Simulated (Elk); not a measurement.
**A self-consistent single point of MgBr2 (P-3m1, 3 atoms in the cell) with Elk**

Method of the run: LDA (PW92), all-electron FP-LAPW, Elk's shipped species files, default APW+lo basis (Elk).

Input:

```
tasks
  0

stype
  0

swidth
  0.0001

maxscl
  100

scale
  1.889726125

avec
    3.7614187643   -0.0000001953    0.0000000000
   -1.8807092130    3.2574843018    0.0000000000
    0.0000000000    0.0000000000    6.2425120000

sppath
  './'

atoms
  2
  'Mg.in'
  1
  0.0000000000  0.0000000000  0.0000000000    0.0 0.0 0.0
  'Br.in'
  2
  0.3333333333  0.6666666667  0.2334800000    0.0 0.0 0.0
  0.6666666667  0.3333333333  0.7665200000    0.0 0.0 0.0

ngridk
  10 10 6
```

Output, abridged:

```
│ Elk code version 10.2.4 │

All units are atomic (Hartree, Bohr, etc.)

│ Ground-state run starting from atomic densities │

Lattice vectors :
   7.108051306     -0.3690635122E-06   0.000000000
  -3.554025333       6.155753187       0.000000000
   0.000000000       0.000000000       11.79663801

Unit cell volume      :    516.1667112
Brillouin zone volume :   0.4805622061

Muffin-tin inner radius fraction :   0.1000000000E-01

Nuclei treated as point charges

Species :    1 (Mg)
 parameters loaded from : Mg.in
 name : magnesium
 nuclear charge    :   -12.00000000
 electronic charge :    12.00000000
 atomic mass :    44305.30462
 muffin-tin radius :    2.200000000
 number of radial points in muffin-tin :    397
 atomic positions (lattice), magnetic fields (Cartesian) :
   1 :   0.00000000  0.00000000  0.00000000    0.00000000  0.00000000  0.00000000

Species :    2 (Br)
 parameters loaded from : Br.in
 name : bromine
 nuclear charge    :   -35.00000000
 electronic charge :    35.00000000
 atomic mass :    145656.0815
 muffin-tin radius :    2.400000000
 number of radial points in muffin-tin :    497
 atomic positions (lattice), magnetic fields (Cartesian) :
   1 :   0.33333333 -0.33333333  0.23348000    0.00000000  0.00000000  0.00000000
   2 :  -0.33333333  0.33333333 -0.23348000    0.00000000  0.00000000  0.00000000

Total number of atoms per unit cell :    3

Spin treatment :
 spin-unpolarised

Number of Bravais lattice symmetries :   24
Number of crystal symmetries         :   12
Crystal has inversion symmetry
Real symmetric eigensolver will be used

k-point grid :     10    10     6
k-point offset :    0.000000000       0.000000000       0.000000000
k-point set is reduced with full crystal symmetry group
Total number of k-points :       72

Muffin-tin radius times maximum |G+k| :    7.000000000
 using average radius
Maximum |G+k| for APW functions       :    3.000000000
Maximum (1/2)|G+k|²                   :    4.500000000
Maximum |G| for potential and density :    12.00000000
 potential will be trimmed for |G| > 2 gkmax
Constant for pseudocharge density :    7
Radial integration step length :    4

G-vector grid sizes :     28    28    48
Number of G-vectors :    15099

Maximum angular momentum used for
 APW functions                      :    8
 outer part of muffin-tin           :    6
 inner part of muffin-tin           :    1

Total nuclear charge    :   -82.00000000
Total core charge       :    38.00000000
Total valence charge    :    44.00000000
Total excess charge     :    0.000000000
Total electronic charge :    82.00000000

Effective Wigner radius, rₛ :    1.145414061

Number of empty states         :   12
Total number of valence states :   34
Total number of core states    :   38

Total number of local-orbitals :   38

Exchange-correlation functional :      3     0     0
 Perdew-Wang/Ceperley-Alder, Phys. Rev. B 45, 13244 (1992)
 gradient requirement :    0
 local density approximation (LDA)

Smearing type :    0
 Gaussian
Smearing width :   0.1000000000E-03
Effective electronic temperature (K) :    31.57750248

Mixing type :    3
 Broyden mixing, J. Phys. A: Math. Gen. 17, L317 (1984)

Kohn-Sham potential initialised from atomic data

│ Self-consistent loop started │
│ Loop number : 1 │
 total energy                :     -5415.39805238
│ Loop number : 2 │
 total energy                :     -5415.29859906
RMS change in Kohn-Sham potential (target) :   0.8247977803E-01 (  0.1000000000E-05)
Absolute change in total energy (target)   :   0.9945332258E-01 (  0.1000000000E-03)
│ Loop number : 3 │
 total energy                :     -5414.28621274
RMS change in Kohn-Sham potential (target) :   0.7301904191E-01 (  0.1000000000E-05)
Absolute change in total energy (target)   :    1.037249648     (  0.1000000000E-03)
│ Loop number : 4 │
 total energy                :     -5411.60121563
RMS change in Kohn-Sham potential (target) :   0.4824751957E-01 (  0.1000000000E-05)
Absolute change in total energy (target)   :    2.944309526     (  0.1000000000E-03)
│ Loop number : 5 │
 total energy                :     -5408.52555499
RMS change in Kohn-Sham potential (target) :   0.1965010817E-01 (  0.1000000000E-05)
Absolute change in total energy (target)   :    3.811738022     (  0.1000000000E-03)
│ Loop number : 6 │
 total energy                :     -5406.98556450
RMS change in Kohn-Sham potential (target) :   0.5230578497E-02 (  0.1000000000E-05)
Absolute change in total energy (target)   :    2.492924991     (  0.1000000000E-03)
│ Loop number : 7 │
 total energy                :     -5406.42504571
RMS change in Kohn-Sham potential (target) :   0.5744944148E-04 (  0.1000000000E-05)
Absolute change in total energy (target)   :    1.183750039     (  0.1000000000E-03)
│ Loop number : 8 │
 total energy                :     -5406.42642868
RMS change in Kohn-Sham potential (target) :   0.5050981588E-04 (  0.1000000000E-05)
Absolute change in total energy (target)   :   0.2945545355     (  0.1000000000E-03)
│ Loop number : 9 │
 total energy                :     -5406.42134876
RMS change in Kohn-Sham potential (target) :   0.9754120747E-05 (  0.1000000000E-05)
Absolute change in total energy (target)   :   0.7871855543E-01 (  0.1000000000E-03)
│ Loop number : 10 │
 total energy                :     -5406.42148744
RMS change in Kohn-Sham potential (target) :   0.3675660661E-05 (  0.1000000000E-05)
Absolute change in total energy (target)   :   0.1954095840E-01 (  0.1000000000E-03)
│ Loop number : 11 │
 total energy                :     -5406.42145211
RMS change in Kohn-Sham potential (target) :   0.8357953934E-06 (  0.1000000000E-05)
Absolute change in total energy (target)   :   0.4920575861E-02 (  0.1000000000E-03)
│ Loop number : 12 │
 total energy                :     -5406.42137787
RMS change in Kohn-Sham potential (target) :   0.3699425196E-06 (  0.1000000000E-05)
Absolute change in total energy (target)   :   0.1304379544E-02 (  0.1000000000E-03)
│ Loop number : 13 │
 total energy                :     -5406.42137517
RMS change in Kohn-Sham potential (target) :   0.1659546955E-06 (  0.1000000000E-05)
Absolute change in total energy (target)   :   0.3287967220E-03 (  0.1000000000E-03)
│ Loop number : 14 │
 total energy                :     -5406.42137758
RMS change in Kohn-Sham potential (target) :   0.4517563382E-07 (  0.1000000000E-05)
Absolute change in total energy (target)   :   0.7978764279E-04 (  0.1000000000E-03)
Convergence targets achieved

│ Loop number : 15 │

Energies :
 Fermi                       :     0.398245423499E-01
 sum of eigenvalues          :     -3132.12381296
 electron kinetic            :      5536.34991127
 core electron kinetic       :      4995.70120849
 Coulomb                     :     -10749.1678223
 Coulomb potential           :     -8412.04461084
 nuclear-nuclear             :     -528.249578810
 electron-nuclear            :     -12029.7918761
 Hartree                     :      1808.87363263
 Madelung                    :     -6543.14551686
 xc potential                :     -256.429113388
 exchange                    :     -186.338280263
 correlation                 :     -7.26518770212
 total energy                :     -5406.42137898

Density of states at Fermi energy :   0.7890284818E-05
 (states/Hartree/unit cell)

Estimated indirect band gap :   0.1594198647
 from k-point      1 to k-point      1
Estimated direct band gap   :   0.1594198647
 at k-point      1

Charges :
 core                        :    38.00000000
 valence                     :    44.00000000
 interstitial                :    4.396973724
 muffin-tins (core leakage)
  species :    1 (Mg)
   atom    1                 :    10.49414522     (  0.8881784197E-15)
  species :    2 (Br)
   atom    1                 :    33.55444053     (  0.2390300257E-04)
   atom    2                 :    33.55444053     (  0.2390300257E-04)
 total in muffin-tins        :    77.60302628
 total calculated charge     :    81.97263331
 total charge                :    82.00000000
 error                       :   0.2736669185E-01

│ Self-consistent loop stopped │
```

The run converged in 15 iterations. The count includes the last loop, which Elk runs after its targets are met.

The starting cell comes from a database of computed structures (which also holds hypothetical and non-ambient phases and stackings), without a prior relaxation at this level. Its lattice was rescaled by a random factor within 2.5 % of one. Values depend on the basis (sphere radii, cutoffs, local orbitals), which need not be converged.

Cost on one core of a shared machine: roughly 40 s.
